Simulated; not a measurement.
Base system: TaC in the rock salt structure (space group Fm-3m, No. 225; a = 4.476 Å).

Structures relaxed with PBE (PAW; 420 eV plane waves; without spin-orbit coupling).

Base:

Simulated powder pattern, Cu Kα1, λ = 1.54056 Å (kinematic, ideal powder, no thermal factors, no anomalous dispersion; the 8 strongest lines at most, above 2 %, up to 2θ = 90°):

```json
[
 {"2θ (°)": "34.68", "I/Imax (%)": "100", "hkl": "(111)"},
 {"2θ (°)": "40.27", "I/Imax (%)": "63", "hkl": "(200)"},
 {"2θ (°)": "58.26", "I/Imax (%)": "43", "hkl": "(220)"},
 {"2θ (°)": "69.61", "I/Imax (%)": "43", "hkl": "(311)"},
 {"2θ (°)": "73.19", "I/Imax (%)": "15", "hkl": "(222)"},
 {"2θ (°)": "87.01", "I/Imax (%)": "7.3", "hkl": "(400)"}
]
```

After one change:

Simulated powder pattern, Cu Kα1, λ = 1.54056 Å (kinematic, ideal powder, no thermal factors, no anomalous dispersion; the 12 strongest lines at most, above 2 %, up to 2θ = 90°):

| 2θ (°) | I/Imax (%) |
|---|---|
| 35.00 | 100 |
| 40.63 | 63 |
| 58.82 | 43 |
| 70.31 | 43 |
| 73.94 | 15 |
| 87.97 | 7.4 |

Task: Name the change that was made.
(A) P = 15 GPa
(B) P = −1 GPa
(C) P = 9 GPa
(D) P = 0.9 GPa

Result: C, P = 9 GPa. Its volume per atom is 10.92 Å³ against 11.21 Å³, and its space group is Fm-3m (No. 225).

Relaxations can't break the symmetry they start with, and stability was not tested. So far from ambient conditions the real material may have changed phase.
